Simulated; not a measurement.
NH2 on the 1x1 (111) surface of fcc Ag, one in a 2x2 cell: adsorption energies (eV for each) against NH3(g) − ½ H2(g) (plane waves, PAW). Structures relaxed with PBE; the other functionals are single points on them, with slab and gas at the same level. No dispersion, zero-point or thermal terms. Rows are starts at which the adsorbate stayed; left out, since it moved away, changed or didn't bind there, or the run didn't converge: top Ag.

Set-up: 19 atoms, 7.1 Å thick at the start under the adsorbate (thin: gaps and levels are the slab's own); mesh 6x6x1; 0.1 eV smearing; dipole correction on; 8 atoms held, the rest relaxed; each run with such symmetry as its start has; spin-polarised, no spin-orbit, no U, no dispersion correction.

| site | PBE | RPBE | r2SCAN |
|---|---|---|---|
| hollow Ag-Ag-Ag over Ag at depth 2.4 Å | 1.16 | 1.36 | 0.94 |
| hollow Ag-Ag-Ag over Ag at depth 4.7 Å | 1.14 | 1.34 | 0.91 |
| bridge Ag-Ag (span 2.9 Å) | 0.95 | 1.15 | 0.75 |

RPBE moves the energies by 0.20 eV on average against PBE and puts 'bridge Ag-Ag (span 2.9 Å)' lowest, as PBE does. r2SCAN moves the energies by -0.21 eV on average against PBE and puts 'bridge Ag-Ag (span 2.9 Å)' lowest, as PBE does.

The program is a quantum-chemistry and plane-wave code.
